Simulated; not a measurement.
## Worked energetics: Si(100)-2x1:H with two OH

System: Si(100)-2x1:H with two OH, 5 layers in a 7.7 x 15.3 Å surface cell, sampled on 2x1x1. These are PBE-D3(BJ) (plane waves to 420 eV, PAW) values and carry that method's errors. The slab states were run without spin polarisation. Static barriers from climbing-image NEB or a saddle search; ends from one prepared geometry each; cell and mesh not converged. The saddle order is not shown.

The reaction: the surface fragment of SiH2Cl2 exchanges a second ligand with a neighbouring O-H group, starting from the surface left by an earlier step (SiH2Cl2 exchanges a ligand with a surface O-H group and HCl forms), after HCl has left. In the end state the newly formed HCl is still at the surface.

Total energies of the cell in eV (only differences have meaning):

```
state               energy (eV)
------------------  -----------
start                -28689.032
top of the barrier   -28687.747
end                  -28688.821
```

Work out the barrier, the reaction energy, the back barrier, the rate at 773 K and the temperature at which it reaches one per second, for an assumed prefactor of 1e13 per second.

Barrier = -28687.747 - (-28689.032) = 1.28 eV. Reaction energy = -28688.821 - (-28689.032) = +0.21 eV. Back barrier = -28687.747 - (-28688.821) = 1.07 eV.
With an assumed prefactor of 1e13 per second, the rate at 773 K (kT = 0.0666 eV) is 1e13 x exp(-1.28 / 0.0666) = about 10^4.7 per second, and it reaches one per second at T = 1.28 / (8.617e-5 x ln 1e13) = about 500 K. At the top of the barrier the O-H bond is still whole (1.01 Å), while the Si-Cl bond is stretched from 2.09 to 2.89 Å and the new Si-O bond is forming (2.00 Å). The hydrogen passes to the chlorine only after the top, so tunnelling of hydrogen should matter little here. Zero-point energy is left out.
